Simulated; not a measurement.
Base system: Ni in the simple cubic structure (space group Pm-3m, No. 221; a = 2.332 Å; ferromagnetic; a hypothetical phase, not in the database extracts checked; relaxed with 0.1 eV smearing). Axes: x, y, z lie along the cube axes.

(Cell as relaxed with PBE.)

Levels (PAW): PBE (420 eV, no spin-orbit coupling); PBEsol (420 eV, scalar-relativistic without spin-orbit coupling).

Each level relaxes its own structure.

| base | PBE | PBEsol |
|---|---|---|
| volume per atom | 12.68 Å³ | 12.02 Å³ |
| lattice parameter a | 2.332 Å | 2.291 Å |
| band gap | zero | zero |
| largest site moment | 0.58 μB | 0.53 μB |

The change: the cell is compressed by 1.23 % along z with no lateral relaxation; the atoms relax in the strained cell.

```csv
quantity,PBE,PBEsol
magnetic state,ferromagnetic,?
"pressure (mean of the normal stresses, compression positive)",1.8 GPa,?
shortest interatomic distance,2.303 Å,2.263 Å
```

What does PBEsol give?


- magnetic state, PBEsol: ferromagnetic
- pressure (mean of the normal stresses, compression positive), PBEsol: 2.1 GPa

PBE's pressure lies 0.3 GPa below PBEsol's; PBE's shortest interatomic distance lies 0.040 Å above PBEsol's (1.8 %); the two agree on the magnetic state. Neither level is exact; PBEsol is the comparison here, not a measurement.

The magnetic state is the one reached from the starting moments; the real material's order can differ, and small cells can't hold many antiferromagnetic ones. Stability against distortions was not tested.
